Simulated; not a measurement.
Pd: response to strain

The reference is Pd in the fcc (Cu type) structure (space group Fm-3m, No. 225; relaxed with 0.1 eV smearing).

```
Pd
1.0
    0.00000     1.93885     1.93885
    1.93885     0.00000     1.93885
    1.93885     1.93885     0.00000
Pd
1
Direct
  0.00000   0.00000   0.00000
```

Cartesian axes are those of the cell as printed.

Strains are applied to the cell and any free atomic positions relax; under biaxial strain the out-of-plane vector relaxes too.

All numbers come from PBEsol (PAW; 420 eV plane waves; spin-orbit coupling left out).

Candidates:
(a) biaxial strain +2.50 %, plane normal [001], relaxed out of plane
(b) biaxial strain −1.50 %, plane normal [001], relaxed out of plane
(c) biaxial strain −0.50 %, plane normal [001], relaxed out of plane
(d) biaxial strain −1.00 %, plane normal [001], relaxed out of plane
(e) biaxial strain −2.50 %, plane normal [001], relaxed out of plane

Question: Order them by out-of-plane strain, lowest first.

Answer: (a) biaxial strain +2.50 %, plane normal [001], relaxed out of plane (-3.71 %), (c) biaxial strain −0.50 %, plane normal [001], relaxed out of plane (+0.73 %), (d) biaxial strain −1.00 %, plane normal [001], relaxed out of plane (+1.46 %), (b) biaxial strain −1.50 %, plane normal [001], relaxed out of plane (+2.19 %), (e) biaxial strain −2.50 %, plane normal [001], relaxed out of plane (+3.64 %)

No phonon test of stability was made. All final runs are without spin polarisation.
